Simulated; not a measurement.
Base system: AlN in the zinc blende structure (space group F-43m, No. 216).

```yaml
crystal:
  lattice:
    - [0.00000, 2.18887, 2.18887]
    - [2.18887, 0.00000, 2.18887]
    - [2.18887, 2.18887, 0.00000]
  atoms:
    - { symbol: Al, position: [0.00000, 0.00000, 0.00000] }
    - { symbol: N, position: [0.25000, 0.25000, 0.25000] }
```

Cartesian axes are those of the cell as printed.

Calculations: PBEsol (PAW; 420 eV plane waves; spin-orbit coupling left out).

Before the change:

```
Item        Value
--------  -------
Band gap  3.19 eV
```

One thing is altered: compressive biaxial strain of 1.25 % in the plane normal to [111], as in epitaxy on a mismatched substrate; the out-of-plane cell vector and the atoms relax.

### Question
What does the calculation give for the valence-band top at Γ, band gap and out-of-plane strain after the change?

### Answer
The valence-band top at Γ (three highest levels, from the VBM) is 0.00, 0.00, -0.16 eV; the band gap drops by 0.05 eV, from 3.19 eV to 3.14 eV; the out-of-plane strain amounts to +0.46 %.

No phonon test of stability was made. This is not the structure that AlN has at room temperature and ambient pressure.
